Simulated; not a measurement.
The reference is BeS in the zinc blende structure (space group F-43m, No. 216; a = 4.8761 Å). Axes: x, y, z lie along the cube axes.

Level of theory: PBE (PAW; 420 eV plane waves; no spin-orbit coupling).

Strains are applied to the cell and any free atomic positions relax.

One change was made to it. Results:

The energy stays essentially unchanged; the band gap shrinks by 0.022 eV, from 3.15 eV to 3.12 eV.

Question: What was done to the base?
(A) tensor shear ε_xy = +0.29 %
(B) tensor shear ε_xy = +1.43 %
(C) tensor shear ε_xy = +1.71 %
(D) tensor shear ε_xy = +2.00 %
(E) tensor shear ε_xy = +0.86 %

Answer: A, tensor shear ε_xy = +0.29 %. For comparison, the band gap in the other runs: tensor shear ε_xy = +1.43 % gives 3.01 eV; tensor shear ε_xy = +2.00 % gives 2.94 eV; tensor shear ε_xy = +0.86 % gives 3.07 eV; tensor shear ε_xy = +1.71 % gives 2.98 eV.

Whether these cells are dynamically stable was not tested.
